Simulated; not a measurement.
Start of a relaxation of Ir3Nb (0 0 1) on silicon (0 0 1) (film strained to the substrate, started from cuts of the bulks and a machine-learned relaxation), prepared with a machine-learned potential:

```
CELL_PARAMETERS angstrom
      3.86787     0.00000     0.02571
      0.00000     3.86787    -0.11246
     -1.77396    -2.42408    26.32578
ATOMIC_POSITIONS crystal
  Si 0.01603 0.92591 0.07599
  Si 0.48843 0.69416 0.03545
  Si 0.59476 0.52098 0.18258
  Si 0.06447 0.47565 0.12991
  Si 0.15222 0.10829 0.28690
  Si 0.62804 0.06468 0.23471
  Si 0.69418 0.69241 0.39103
  Si 0.17431 0.65097 0.33896
  Si 0.22653 0.27357 0.49513
  Si 0.70937 0.23433 0.44305
  Si 0.74935 0.85124 0.59752
  Si 0.23111 0.81634 0.54746
  Nb 0.27100 0.90557 0.66407
  Ir 0.76701 0.39930 0.65595
  Nb 0.33259 0.02994 0.81563
  Ir 0.83075 0.53039 0.81567
  Ir 0.80187 0.96884 0.74116
  Ir 0.29802 0.46425 0.73589
  Nb 0.41530 0.15876 0.96672
  Ir 0.94352 0.68070 0.97871
  Ir 0.87134 0.09605 0.89516
  Ir 0.36537 0.59007 0.89008
```

Level of theory: PBE (plane waves to 420 eV, PAW). Scalar-relativistic, without spin–orbit coupling; the runs are not spin-polarised. Its k-point mesh 8×8×1, Fermi–Dirac width 0.05 eV.

Held fixed: cell quantities a, b, gamma; free forces relaxed under 0.04 eV/Å.

What does it relax into, and how much energy is released?

The energy falls by 0.917 eV, and the end has space group P1.

```
CELL_PARAMETERS angstrom
      3.86796    -0.00062     0.00157
     -0.00009     3.86852    -0.08768
     -1.93348    -2.27508    25.66129
ATOMIC_POSITIONS crystal
  Si 0.99793 0.01247 0.06025
  Si 0.48856 0.63484 0.04502
  Si 0.54988 0.54221 0.17502
  Si 0.02257 0.53348 0.12013
  Si 0.10314 0.12067 0.28163
  Si 0.57669 0.08184 0.22838
  Si 0.65618 0.69891 0.38834
  Si 0.12962 0.65995 0.33499
  Si 0.20943 0.27755 0.49496
  Si 0.68293 0.23826 0.44172
  Si 0.76166 0.85340 0.59983
  Si 0.23563 0.81634 0.54746
  Nb 0.29538 0.90381 0.66753
  Ir 0.79386 0.40129 0.66447
  Nb 0.37123 0.01678 0.82004
  Ir 0.87131 0.51635 0.82029
  Ir 0.83238 0.95834 0.74198
  Ir 0.33194 0.45772 0.74107
  Nb 0.44748 0.12699 0.97406
  Ir 0.94781 0.63348 0.97428
  Ir 0.91032 0.07537 0.89879
  Ir 0.40962 0.57233 0.89746
```
